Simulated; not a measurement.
Base system: BeTe in the zinc blende structure (space group F-43m, No. 216).

```
BeTe
1.0
    0.00000     2.82847     2.82847
    2.82847     0.00000     2.82847
    2.82847     2.82847     0.00000
Te Be
1 1
Cartesian
  4.24270   4.24270   4.24270
  0.00000   0.00000   0.00000
```

The other end (x = 1) is SrTe in the zinc blende structure (space group F-43m, No. 216; a hypothetical phase, not in the database extracts checked): 51.65 Å³/atom, gap 3.23 eV; this end may not be an ambient phase.

All numbers come from r2SCAN/PAW, no SOC.

For the base:

| Quantity | Result |
|---|---|
| Band gap | 2.38 eV |

One thing is altered: a fraction x = 0.5 of the Be sites is given to Sr, ordered in a cell of 8 atoms (starting symmetry Pmn2_1) and fully relaxed.

Tabulated Pauling electronegativity and covalent radius: Be 1.57, 0.96 Å; Sr 0.95, 1.95 Å.

Starting cell:

```
SrBeTe2
1.0
    0.00000    -3.33634    -3.33634
   -6.67268     0.00000     0.00000
    0.00000     6.67268    -6.67268
Te Be Sr
4 2 2
Cartesian
 -1.66817   5.00451  -8.34085
 -5.00451   5.00451  -5.00451
 -1.66817   1.66817  -5.00451
 -5.00451   1.66817  -1.66817
  0.00000   0.00000   0.00000
 -3.33634   3.33634  -6.67268
  0.00000   3.33634  -3.33634
 -3.33634   0.00000  -3.33634
```

Problem. Predict the new band gap.

Solution. The band gap drops by 1.211 eV (2.38 eV → 1.16 eV).

Problem. Predict the new hole mass.

Solution. The hole mass comes out as 1.4 mₑ along a, 0.67 mₑ along b, 0.47 mₑ along c (at Γ; axes of the relaxed cell, a = 4.36 Å, b = 10.87 Å, c = 5.20 Å).

Problem. How does this affect the deviation of the volume from the linear?

Solution. The deviation of the volume from the linear (Vegard-type) interpolation is -17.0 %. This is not a zinc blende alloy's bowing: on relaxing, the cell turned into another structure, in which Sr has six Te neighbours instead of four.

Problem. Predict the new gap character.

Solution. The gap character (in this cell's own zone, which can be folded) amounts to direct at Γ.

Each cell is one ordered arrangement of few atoms, which overstates ordering effects compared with a random alloy. Spin-orbit coupling, missing from the scalar runs, can matter with Te. Effective masses come from finite differences of ±0.01 Å⁻¹. Stability against distortions was not tested. Under x(Sr) = 0.5, 8 atoms, Pmn2_1 the cell changed shape so far that it is another structure. k-point labels follow each cell's own Brillouin zone.
